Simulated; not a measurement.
Start from MgS in the rock salt structure (space group Fm-3m, No. 225; a = 5.129 Å). Axes: x, y, z lie along the cube axes.

Structures relaxed with LDA (PAW; 420 eV plane waves; scalar-relativistic without spin-orbit coupling).

Base:

Simulated powder pattern, Cu Kα, λ = 1.54184 Å (kinematic, ideal powder, no thermal factors, no anomalous dispersion; the 8 strongest lines at most, above 2 %, up to 2θ = 90°):

```json
[
 {"2θ (°)": "30.18", "I/Imax (%)": "3.6", "hkl": "(111)"},
 {"2θ (°)": "34.99", "I/Imax (%)": "100", "hkl": "(200)"},
 {"2θ (°)": "50.32", "I/Imax (%)": "65", "hkl": "(220)"},
 {"2θ (°)": "62.75", "I/Imax (%)": "21", "hkl": "(222)"},
 {"2θ (°)": "73.91", "I/Imax (%)": "9.7", "hkl": "(400)"},
 {"2θ (°)": "84.47", "I/Imax (%)": "27", "hkl": "(420)"}
]
```

Modification: tensile biaxial strain of 1.00 % in the plane normal to [001], as in epitaxy on a mismatched substrate; the out-of-plane cell vector and the atoms relax.

### Question
Predict the new powder pattern.

### Answer

Simulated powder pattern, Cu Kα, λ = 1.54184 Å (kinematic, ideal powder, no thermal factors, no anomalous dispersion; the 8 strongest lines at most, above 2 %, up to 2θ = 90°):

| 2θ (°) | I/Imax (%) | hkl |
|---|---|---|
| 34.63 | 100 | (200) |
| 35.18 | 48 | (002) |
| 49.78 | 33 | (220) |
| 50.19 | 64 | (202) |
| 62.41 | 32 | (222) |
| 83.44 | 14 | (420) |
| 83.76 | 14 | (402) |
| 84.70 | 13 | (204) |

The indices refer to the base's conventional cell; one index is shown for lines that coincide. The space group is now I4/mmm (No. 139).

Whether these cells are dynamically stable was not tested.
